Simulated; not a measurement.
Ag, response to strain

Base system: Ag in the fcc (Cu type) structure (space group Fm-3m, No. 225; relaxed with 0.1 eV smearing).

```
Ag
1.0
    0.00000     2.00044     2.00044
    2.00044     0.00000     2.00044
    2.00044     2.00044     0.00000
Ag
1
Direct
  0.00000   0.00000   0.00000
```

Cartesian axes are those of the cell as printed.

Strains are applied to the cell and any free atomic positions relax; under biaxial strain the out-of-plane vector relaxes too.

Computed with LDA/PAW, no SOC.

Candidates:
(a) biaxial strain −2.50 %, plane normal [111], relaxed out of plane
(b) biaxial strain +1.67 %, plane normal [111], relaxed out of plane
(c) biaxial strain −0.83 %, plane normal [111], relaxed out of plane

Problem. Order them by out-of-plane strain, highest first.

Solution. (a) biaxial strain −2.50 %, plane normal [111], relaxed out of plane (+2.26 %), (c) biaxial strain −0.83 %, plane normal [111], relaxed out of plane (+0.74 %), (b) biaxial strain +1.67 %, plane normal [111], relaxed out of plane (-1.49 %)

Stability against distortions was not tested.
